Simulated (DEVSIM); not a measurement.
**abrupt In0.49Ga0.51P p-n junction**

System: abrupt In0.49Ga0.51P p-n junction, at 250 K.

```tsv
layer (left to right)	material	thickness (μm)	Nd (cm⁻³)	Na (cm⁻³)	τn (s)	τp (s)
1	In0.49Ga0.51P	9.40	-	9.5e16	8.8e-8	8.8e-8
2	In0.49Ga0.51P	57.0	5.4e15	-	8.8e-8	8.8e-8
```

Left contact: ohmic. Right contact: ohmic. Voltage is applied to the left contact. Recombination: SRH at mid-gap, Auger. Mobility is constant in doping.

The device is made up for the run: typed textbook-type constants, with dimensions and the other settings drawn at random. Values at 300 K; Nc and Nv go as T^1.5, mobilities as T to minus their exponent, the gap by Varshni's rule with the affinity fixed.

| parameter | In0.49Ga0.51P |
|---|---|
| gap (eV) | 1.89 |
| affinity (eV) | 4 |
| permittivity | 11.8 |
| Nc (cm⁻³) | 9e17 |
| Nv (cm⁻³) | 1.3e19 |
| μn (cm²/Vs) | 1500 |
| μp (cm²/Vs) | 80 |
| T exponent of μn | 1.66 |
| T exponent of μp | 2 |
| Cn (cm⁶/s) | 3e-30 |
| Cp (cm⁶/s) | 3e-30 |
| Varshni α (eV/K) | 0.0005 |
| Varshni β (K) | 250 |

Simulated with DEVSIM: 1D drift-diffusion, Boltzmann statistics, complete ionisation; no tunnelling, impact ionisation, image-force lowering or self-heating.

```json
{
  "potential_step_across_the_device_at_zero_bias": "1.705 V",
  "largest_field_in_the_device_at_zero_bias": "51000 V/cm",
  "Dark forward voltage at 1 A/cm²": "1.607 V",
  "Dark forward voltage at 100 A/cm²": "1.964 V"
}
```

Dark forward current:

(V (V), J (A/cm²)): (0.45, 1.0e-14); (0.60, 3.5e-13); (0.75, 1.2e-11); (0.90, 4.5e-10); (1.05, 1.6e-8); (1.20, 6.4e-7); (1.35, 3.5e-5); (1.45, 0.0013); (1.60, 0.80); (1.75, 24); (1.90, 74); (2.05, 140); (2.20, 220); (2.35, 320)

Small-signal capacitance in reverse bias (quasi-static):

| V (V) | C (nF/cm²) |
|---|---|
| -0.4 | 14.4 |
| -1 | 12.7 |
| -2 | 10.8 |
| -3 | 9.58 |
| -4 | 8.69 |
| -6 | 7.47 |
| -8 | 6.65 |
| -10 | 6.06 |
| -13 | 5.40 |
| -16 | 4.92 |
| -20 | 4.44 |
